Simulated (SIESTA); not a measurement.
## Short convergence ladders for a (110) slab of SiSe2 (cut from a parent of space group no. 72; 6 atoms in the cell)

```yaml
crystal:
  lattice:
    - [6.53187, 0.00000, 0.00000]
    - [-10.38858, 5.27172, 0.00000]
    - [0.00000, 0.00000, 17.46600]
  atoms:
    - { symbol: Se, position: [0.00000, 0.48115, 0.48022] }
    - { symbol: Se, position: [0.00000, 0.18653, 0.51978] }
    - { symbol: Se, position: [0.00000, 0.81261, 0.40078] }
    - { symbol: Se, position: [0.00000, 0.85507, 0.59922] }
    - { symbol: Si, position: [0.50000, 0.08384, 0.50000] }
    - { symbol: Si, position: [0.50000, 0.58384, 0.50000] }
```

Base method: GGA PBE, numerical atomic orbitals DZP, PseudoDojo PBE standard norm-conserving potentials (rewritten from UPF to PSML) in SIESTA.

Base settings: XC.functional = GGA; XC.authors = PBE; potentials = PseudoDojo PBE standard; PAO.BasisSize = DZP; PAO.EnergyShift = 0.01 Ry; MeshCutoff = 400 Ry; kgrid.MonkhorstPack = 4 4 1; OccupationFunction = FD; ElectronicTemperature = 0.05 eV; MaxSCFIterations = 150.

Core times come from one kind of shared machine, to one figure; runs under 30 s give none.

**The k-point mesh**

Only quantities that move along the ladder and can be compared are tabulated.

```tsv
kgrid.MonkhorstPack	free energy less the last step's (meV/atom)	largest difference of a force vector from the last step's (eV/Å)	gap on the mesh (eV)	core time / last (rough)
2 2 1	10.60	0.082	2.661	0.8
3 3 1	-0.56	0.006	2.564	0.5
4 4 1	0.07	0.001	2.626	1.0
5 5 1	0.00	0.000	2.560	0.8
6 6 1	0.00	0.000	2.517	0.7
7 7 1	0.00	0.000	2.553	0.4
9 9 1	0.00	0.000	2.522	0.6
13 13 1	0.00	0.000	2.521	0.5
18 18 1	0.00	0.000	2.513	0.5
21 21 1	0.00	0.000	2.512	1
```

Coarsest kgrid.MonkhorstPack that holds the forces within 0.02 eV/Å of the last step, with all finer ones: 3 3 1; the step before is off by 0.082 eV/Å.

Coarsest kgrid.MonkhorstPack that holds the free energy within 2 meV/atom of the last step, with all finer ones: 3 3 1; the step before is off by 11 meV/atom.

The gap on the mesh jumps up and down from mesh to mesh; it is no smooth measure of convergence. The core times on this ladder scatter without a trend, so they don't show what a denser mesh costs.

**The depth of the slab**

The mesh stays at the base's, so the ladder's end is converged at best in this setting alone.

Only quantities that move along the ladder and can be compared are tabulated; forces are left out, as grid noise moves with the cell.

```csv
atoms,gap on the mesh (eV),core time / last (rough)
6,2.626,0.3
12,2.437,0.6
18,2.343,0.8
24,2.298,1
```

Smallest size that holds the gap on the mesh within 0.1 eV of the last step, with all finer ones: 18; the step before is off by 0.14 eV.

On the base run: the starting cell comes from a database of computed structures (which also holds hypothetical and non-ambient phases and stackings), without a prior relaxation at this level. The slab is cut from that crystal, and its faces are unrelaxed. Its lattice was rescaled by up to half a per cent. Spin polarisation is off, though cut faces can carry moments; a gap of a slab can lie between surface states. Values carry the incompleteness of an atom-centred basis. Another mesh or the band path of this cell gives a smaller gap, so this value is not converged in the mesh.
